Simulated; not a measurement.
Effect of x(Nb) = 0.5, 8 atoms, C2/m on TaN

The parent structure is TaN in the rock salt structure (space group Fm-3m, No. 225; a = 4.396 Å).

The other end (x = 1) is NbN in the rock salt structure (space group Fm-3m, No. 225): 10.73 Å³/atom, gap zero.

It is then changed as follows: Nb replaces 50.0 % of the Ta, ordered in a cell of 8 atoms (starting symmetry C2/m) and fully relaxed.

Method: r2SCAN, without spin-orbit coupling. Settings: 15×15×8 k-points, 0.05 eV Fermi–Dirac smearing, for the changed cell.

```csv
quantity,base,changed,shift
volume per atom,10.62 Å³,10.76 Å³,+0.14 Å³
shortest interatomic distance,4.154 bohr,3.906 bohr,-0.248 bohr
band gap,zero,zero,–
deviation of the volume from the linear (Vegard-type) interpolation,–,+0.8 %,–
mean first-shell distances,–,"Ta–N 2.160 Å (end compound 2.198 Å), Nb–N 2.277 Å (end compound 2.206 Å)",–
```

Cost of the whole job for the changed cell (relaxation, final SCF and bands): around 40 core-minutes (rough).

These are small ordered cells, not random alloys; other orderings at the same x differ. Stability against distortions was not tested. The final runs are not spin-polarised. This is not the structure that TaN has at room temperature and ambient pressure.
